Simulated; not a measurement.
Base system: AlRu in the CsCl type structure (space group Pm-3m, No. 221; a = 3.005 Å; relaxed with 0.1 eV smearing). Axes: x, y, z lie along the cube axes.

Computed with PBE (plane waves to 420 eV, PAW, no spin-orbit coupling).

Before the change:

```
Item                Value
---------------  --------
Volume per atom  13.57 Å³
```

It is then changed as follows: biaxial strain +2.08 %, plane normal [111], relaxed out of plane (Cartesian); in-plane vectors clamped, the third vector and the atoms free.

Task: How does this affect the volume per atom?

Result: The volume per atom increases by 0.40 Å³, from 13.57 Å³ to 13.97 Å³.

Task: Estimate the effect on the energy relative to the base.

Result: The energy goes up by 14 meV/atom.

No phonon test of stability was made. The final runs are not spin-polarised.

The program is an electronic-structure code.
